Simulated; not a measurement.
For corundum Ti2O3, PBE (PAW) gives:

```
Property               Value
------------------  --------
lattice constant a   5.099 Å
c axis length       14.015 Å
```

### Question
What does r²SCAN (PAW) give for the same quantities?

### Answer

- lattice constant a: 5.093 Å (drops by 0.1 %)
- lattice parameter c: 13.776 Å (shrinks by 1.7 %)

Changes are worked out from the printed values.

Unless a cell is named, each level is at its own relaxed cell (PBE 10.52, r²SCAN 10.31 Å³/atom).

The program's density-functional and Hartree–Fock values are scalar-relativistic unless marked +SOC, with PAW data made under PBE.
